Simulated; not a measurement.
# (GaP)n/(AlAs)m (10-10) superlattices, wurtzite type

Atoms and period relaxed at a fixed in-plane lattice; gaps on the mesh and listed points. Materials are held in the type named, stable or not.

These are PBE (plane waves to 420 eV, PAW) values and carry that method's errors. Scalar-relativistic, without spin–orbit coupling; PBE gaps are too small against experiment.

```
n/m      in-plane lattice  period (Å)  PBE gap (eV)
-------  ----------------  ----------  ------------
(1) 2/6              AlAs       27.58          1.36
(2) 4/4              AlAs       27.19          1.14
(3) 5/3              AlAs       26.99          1.06
(4) 6/2              AlAs       26.79          0.97
(5) 8/2              AlAs           …          0.94
(6) 4/4               GaP       27.80          1.17
```

**Question.** What belongs in the gaps?

**Answer.** 
- (5) 8/2, period (Å): 33.38
